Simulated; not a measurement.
Results of PBEsol (PAW) for ZnS (R3m, No. 160, 36 atoms in the cell; start mp-1201158; a measured phase of this formula has another space group).

Numerical settings: plane-wave cutoff 520 eV, 8×8×8 k mesh, Fermi–Dirac smearing 0.01 eV, scalar-relativistic PAW data made under PBE.

Cell (relaxed at this level):

ZnS is modelled in the trigonal space group R3m, hexagonal axes (No. 160), Pearson symbol hR36. Conventional cell: a = 3.786 Å, b = 3.786 Å, c = 167.201 Å, α = 90.00°, β = 90.00°, γ = 120.00°. Zn1 on 3a is surrounded by 4 S at 2.320–2.323 Å (tetrahedral). Zn2 on 3a sees 4 S at 2.319 Å (tetrahedral). Zn3 on 3a sees 4 S at 2.319 Å (tetrahedral). Zn4 on 3a is coordinated by 4 S at 2.318 Å (tetrahedral). Zn5 on 3a has 4 S at 2.318 Å (tetrahedral). Zn6 on 3a has 4 S at 2.318 Å (tetrahedral). Zn7 on 3a has 4 S at 2.319 Å (tetrahedral). Zn8 on 3a is surrounded by 4 S at 2.319 Å (tetrahedral). 28 further independent sites are not listed. (Neighbours: up to the widest gap in distance over summed covalent radii, below 1.35, at either atom; cation-cation and far metal-metal contacts left out.)
(The calculation used a cell of 36 atoms; values per cell refer to that cell.)

Task: What does this level give for the band gap?

Result: 
- band gap: 2.11 eV (on the SCF k mesh)

Note: the relaxation could not lower the start's symmetry, so the cell can be a saddle point above a distorted one.

Computing time: very roughly 70 core-minutes.

A start named mp-… is a Materials Project structure, which need not be a measured phase.

The program is a first-principles code.
